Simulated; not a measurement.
GaP with two functionals, P on a Ga site (antisite)

Base system: an 8-atom supercell of GaP in the zinc blende structure (space group F-43m, No. 216; a = 5.5064 Å) at its relaxed geometry.

(Cell as relaxed with PBE.)

Levels (PAW, earlier PAW set): PBE (420 eV, no spin-orbit coupling); PBEsol (420 eV, spin-orbit coupling left out).

Each level relaxes its own structure.

Now apply this change: one Ga atom is replaced by P, atoms relaxed at fixed cell, starting from a slightly rattled geometry.

```tsv
quantity	PBE	PBEsol
largest displacement of a host atom from its site in the perfect cell	0.01 Å	0.01 Å
pressure	0.3 GPa	0.0 GPa
```

PBE's pressure lies 0.36 GPa above PBEsol's; the two agree on the largest displacement of a host atom from its site in the perfect cell. Neither level is exact; PBEsol is the comparison here, not a measurement.

The cell is small, so the values are those of an ordered compound at a high defect concentration; dilute-limit values will differ. A case with no gap was solved on a 5 × 5 × 5 k-mesh chosen for an insulator, which is coarse for it, so the small difference in pressure may come from the mesh rather than from the functionals. Starting moments died away, wholly or in part, for P on a Ga site (antisite); another magnetic solution may exist.
